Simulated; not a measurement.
Consider Pd vacancy in ScPd (Pm-3m), neutral cell. The step: one Pd atom jumps into the vacancy from a nearby Pd site; the atom moves 3.40 Å along (-1.03, 0.00, 0.00) of the unit cell; the moving atom starts with neighbours Pd at 3.22, 2 Pd at 3.32, 2 Pd at 3.35; 4 Sc at 2.85, 4 Sc at 2.88 Å and ends with Pd at 3.22, 2 Pd at 3.32, 2 Pd at 3.35; 4 Sc at 2.85, 4 Sc at 2.88 Å. A PBE band (plane-wave PAW, a 2×2×3 k-point mesh shifted by half a step, 36 host sites, 28 SCF runs with any check of the saddle's order, static, no finite-size correction) gives a forward barrier of 1.81 eV. The saddle point's order was not checked, and it lies on a symmetry element of the cell, where a band can be held. Forms of the defect that were not tried may lie lower.

Single points at the band's start and saddle point can refine it. Rough cost of one point, in units of the band's mean SCF on the same machine:

| Level | Cost of one point |
|---|---|
| PBE, a 3×3×4 k-point mesh shifted by half a step | about 3 |
| r2SCAN at 500 eV, a 2×2×3 k-point mesh shifted by half a step | about 3 |

Problem. Which of these move the barrier by more than 0.1 eV, and how far does each move it?

Solution. PBE, a 3×3×4 k-point mesh shifted by half a step: +0.17 eV; r2SCAN at 500 eV, a 2×2×3 k-point mesh shifted by half a step: +0.01 eV. Each functional is compared with PBE at the same k-points.

The program is an electronic-structure code.
